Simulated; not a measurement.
Input and output of a self-consistent single point for CdGa2Te4 (I-4, 7 atoms in the cell) (unnamed code).

Level of theory: LDA (PW92), PAW files made with PBE (plane waves; the unnamed code).

```yaml
crystal:
  lattice:
    - [-3.05920, 3.05920, 5.85941]
    - [3.05920, -3.05920, 5.85941]
    - [3.05920, 3.05920, -5.85941]
  atoms:
    - { symbol: Cd, position: [0.00000, 0.00000, 0.00000] }
    - { symbol: Ga, position: [0.25000, 0.75000, 0.50000] }
    - { symbol: Ga, position: [0.50000, 0.50000, 0.00000] }
    - { symbol: Te, position: [0.11797, 0.58953, 0.98194] }
    - { symbol: Te, position: [0.41047, 0.39241, 0.52844] }
    - { symbol: Te, position: [0.60759, 0.13603, 0.01806] }
    - { symbol: Te, position: [0.86397, 0.88203, 0.47156] }
```

Reference input (self-consistent single point, DFT, LDA (PW92), plane waves, PAW files made with PBE): kpoints.mp_grid.grid = 3 3 3; hamiltonian.xc = lda; hamiltonian.pseudopotentials = {kind: paw} (an earlier, softer set of the program's PAW files); scf.occupations.method = fixed. This run's input differs from it in these lines:

Unnamed-code input:
```diff
@@ -15,3 +15,3 @@
 kpoints:
-  mp_grid: { grid: [3, 3, 3] }
+  mp_grid: { grid: [7, 7, 7] }
 hamiltonian:
```

The program printed (abridged):

```
SCF iter   1: F=—  HF=-42843.523025 eV  |F-HF|=—  |Δ(HF+E_count)|=         —  Δρ=2.70e-2  dr2=1.31e0  ethr=3.10e-3  ⟨swp⟩=5.0  Hψ=10702  notcnv=0  defer=459
all-band conjugate gradients solve this SCF's bands
preconditioner: auto → Resta (q_TF=auto, 2.432 Å⁻¹)
SCF iter   2: F=—  HF=-42843.227013 eV  |F-HF|=—  |Δ(HF+E_count)|=   2.96e-1  Δρ=1.37e-2  dr2=3.05e-1  ethr=1.19e-3  ⟨swp⟩=2.0  Hψ=4941  notcnv=0  defer=468
   [... lines left out ...]
SCF iter   6: F=—  HF=-42843.153141 eV  |F-HF|=—  |Δ(HF+E_count)|=   4.36e-5  Δρ=2.25e-4  dr2=1.01e-4  ethr=3.81e-7  ⟨swp⟩=2.0  Hψ=4905  notcnv=0  defer=468
SCF iter   7: F=—  HF=-42843.153140 eV  |F-HF|=—  |Δ(HF+E_count)|=   9.59e-7  Δρ=3.99e-5  dr2=3.48e-6  ethr=9.20e-8  ⟨swp⟩=2.0  Hψ=4820  notcnv=0  defer=274
SCF iter   8: F=—  HF=-42843.153127 eV  |F-HF|=—  |Δ(HF+E_count)|=   1.28e-5  Δρ=1.02e-5  dr2=2.58e-7  ethr=3.16e-9  ⟨swp⟩=2.0  Hψ=4829  notcnv=0  defer=232
SCF iter   9: F=-42843.153127 eV  HF=-42843.153127 eV  |F-HF|=2.63e-8  |Δ(HF+E_count)|=   1.74e-7  Δρ=2.87e-6  dr2=2.14e-8  ethr=9.09e-11  ⟨swp⟩=16.4  Hψ=19797  notcnv=0
SCF 1 converged in 9 iterations: F = -42843.153127 eV  dr2 = 2.14e-8
Free energy (F): -42843.153127 eV
Internal energy: -42843.153127 eV  (E = F + TS)
E sigma→0 (E₀):  -42843.153127 eV
Fermi energy:    7.081732 eV
--- Forces (eV/Å), atoms counted from 1 ---
  atom   1  Cd     0.00000000    -0.00000000    -0.00000000
  atom   2  Ga    -0.00000000    -0.00000000     0.00000000
  atom   3  Ga    -0.00000000    -0.00000000     0.00000000
  atom   4  Te    -0.05524677    -0.21239500    -0.07191888
  atom   5  Te    -0.21239500     0.05524677     0.07191888
  atom   6  Te     0.05524677     0.21239500    -0.07191888
  atom   7  Te     0.21239500    -0.05524677     0.07191888
--- Stress (GPa, compression-positive) ---
       -0.376736       0.000000      -0.000000
       -0.000000      -0.376736       0.000000
       -0.000000       0.000000      -0.416709
  P = ⅓ Tr σ = -0.3901 GPa (-3.901 kbar)
  The stress holds the Pulay correction. Without it, at fixed plane waves, as pw.x and ABINIT print it: P = -0.4223 GPa
```

The run converged in 9 iterations. Against the reference run the free energy falls by 4.5 meV/atom, the pressure hardly changes (-0.38 to -0.39 GPa), the largest force goes from 0.217 to 0.231 eV/Å and the gap on the mesh moves little (1.127 to 1.129 eV).

The starting cell comes from a database of computed structures (which also holds hypothetical and non-ambient phases and stackings), without a prior relaxation at this level. Its lattice was rescaled by a random factor within 2.5 % of one. Spin-orbit coupling is off. The unnamed code's pressure includes its estimate of the finite-basis (Pulay) stress.

Cost on one core of a shared machine: roughly 2 min.
